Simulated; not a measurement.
CdTe under load (space group Imm2), r2SCAN with spin-orbit coupling, rigid bands. Condition of this run: uniaxial stress along [110] of 2 GPa (compression positive) (the target of the relaxation). Band gap 0.80 eV, N_c = 6.94e17 cm⁻³ and N_v = 4.89e18 cm⁻³ at 300 K, conductivity masses along y (a = (-0.08, 3.20, 3.38) Å; b = (3.20, -0.08, 3.38) Å; c = (3.13, 3.13, 0.00) Å) of 0.0949 mₑ (electrons) and 0.247 mₑ (holes). Take k_BT = 0.02585 eV.

Problem. Find the intrinsic carrier density and the intrinsic Fermi level.

Solution. n_i = √(N_c N_v) exp(−E_g/2k_BT) = 1.84e18 × exp(−15.47) = 3.5e11 cm⁻³. The level lies (k_BT/2) ln(N_v/N_c) = 25 meV from mid-gap (positive towards the conduction band). Each 0.1 eV added to the gap lowers n_i by a factor of 6.9.

Problem. A film of it is 5 nm thick, with its normal along y. Estimate the confinement energies in an infinite well.

Solution. ħ²π²/(2m t²) = 0.376 eV·nm²/(m/mₑ × t²) gives 158 meV for electrons and 60.9 meV for holes, so the gap would widen to about 1.02 eV. Finite barriers and nonparabolic bands lower this, and with several valleys or bands the heaviest mass along the normal sets the lowest level, not this average.

Problem. What thermal injection velocity √(2k_BT/πm) limits a ballistic channel along y?

Solution. 1.75e7 cm/s for electrons and 1.08e7 cm/s for holes, a ratio of √(m_h/m_e) = 1.61, for dilute carriers.

Rigid bands with the computed gap; masses take one relaxation time for all states.
